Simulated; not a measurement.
**LuIr₂ (Fd-3m, No. 227): lattice parameter a by level of theory**

**Question.** Put these levels in order of the lattice parameter a that they give for LuIr₂ (Fd-3m, No. 227), smallest first: LDA, PBE, PBEsol.

**Answer.** LDA (7.374 Å), PBEsol (7.427 Å), PBE (7.516 Å)

Density-functional levels without +SOC have no spin–orbit coupling. The program's density-functional and Hartree–Fock values are scalar-relativistic unless marked +SOC, with PAW data made under PBE.
